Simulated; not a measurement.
SrC₂ (I4/mmm, No. 139, 3 atoms in the cell; start mp-2630; the tetragonal CaC₂-type structure, a known phase of SrC₂ beside others of different space group), treated with G0W0@PBEsol+SOC (plane waves, hard PAW, contour deformation, complete-basis limit, spin–orbit shift from PBEsol).

Numerical settings: largest k mesh 8×8×8 (not extrapolated in the mesh).

Cell (relaxed with PBEsol):

Space group I4/mmm (No. 139); a = b = 4.0502 Å, c = 6.7443 Å, α = β = γ = 90.00°

| atom | site | symmetry | x | y | z |
|---|---|---|---|---|---|
| Sr | 2a | 4/mmm | 0.0000 | 0.0000 | 0.0000 |
| C | 4e | 4mm | 0.0000 | 0.0000 | 0.4066 |
(The calculation used a cell of 3 atoms; values per cell refer to that cell.)

Question: Predict the band gap.

Answer: 
- band gap = 3.48 eV

Note: spin–orbit coupling enters as the shift of the gap found with a semilocal functional.

Computed values are for the static lattice.

A start named mp-… is a Materials Project structure, which need not be a measured phase.
